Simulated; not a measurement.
Cost against accuracy: basis.ecutwfc for a (101) slab of NiSi2 (cut from a parent of space group no. 225; 24 atoms in the cell)

Cell: a = 5.4100 Å, b = 7.6509 Å, c = 19.7381 Å, α = 90.00°, β = 90.00°, γ = 90.00°.

Method: LDA (PW92), PAW files made with PBE (plane waves).

Base settings: basis.ecutwfc = 30.9 Ry; kpoints.mp_grid.grid = 3 2 1; hamiltonian.xc = lda; hamiltonian.pseudopotentials = {kind: paw} (the program's default PAW files); scf.occupations.method = gaussian; scf.occupations.width = 0.0073 Ry; efield.axis = 3; efield.dipole_correction = true.

Misses are taken against the tightest run, 61.7 Ry, which need not be fully converged itself. The energy is the free energy per atom.

The count of work is k-points × plane waves × bands × iterations; it is no time, and leaves out set-up, grids and terms that scale otherwise. Core times come from one kind of shared machine and are given to one figure; runs under 30 s give none.

The starting cell has typed, rounded lattice constants, without a prior relaxation at this level. The slab is cut from that crystal, and its faces are unrelaxed. Its atoms were displaced at random. Spin polarisation is off. In the base run, forces exceed 1 eV/Å. Without a gap this mesh is coarse (it stands for a supercell whose shortest in-plane vector is 15 Å).

The runs (basis.ecutwfc): 12.5 Ry | 15.4 Ry | 18.4 Ry | 21.7 Ry | 24.6 Ry | 27.9 Ry | 30.9 Ry | 35.6 Ry | 40.1 Ry | 46.3 Ry | 54 Ry | 61.7 Ry.

**Question.** Which is the coarsest setting among those run that, with all tighter ones, holds the energy within 5 meV/atom of the reference, and what does it save?

**Answer.** 27.9 Ry, off by 3.4 meV/atom; it needs 0.30 of the reference's count of work.

**Question.** Which is the coarsest setting among those run that, with all tighter ones, holds the energy within 0.5 meV/atom of the reference, and what does it save?

**Answer.** 46.3 Ry, off by 0.34 meV/atom; its saving against the reference is no more than about a factor of 2 in the count of work.

**Question.** What does the step from 15.4 Ry to 27.9 Ry buy?

**Answer.** It takes the miss in the energy from 4100 to 3.4 meV/atom, for 2.3 times the count of work.

| basis.ecutwfc | energy less reference (meV/atom) | largest difference in the force on any atom (eV/Å) | count of work / reference | core time / reference (rough) |
|---|---|---|---|---|
| 12.5 Ry | 15894.92 | 2.059 | 0.10 | – |
| 15.4 Ry | 4137.64 | 0.469 | 0.13 | – |
| 18.4 Ry | 980.13 | 0.298 | 0.16 | – |
| 21.7 Ry | 167.21 | 0.051 | 0.21 | – |
| 24.6 Ry | 27.97 | 0.021 | 0.25 | – |
| 27.9 Ry | 3.37 | 0.005 | 0.30 | – |
| 30.9 Ry | 1.48 | 0.001 | 0.35 | – |
| 35.6 Ry | 1.13 | 0.001 | 0.44 | – |
| 40.1 Ry | 0.82 | 0.001 | 0.52 | 0.5 |
| 46.3 Ry | 0.34 | 0.000 | 0.65 | 0.5 |
| 54 Ry | 0.05 | 0.000 | 0.82 | 0.7 |
| 61.7 Ry | 0.00 | 0.000 | 1.0 | 1 |

Keys are those of the program.
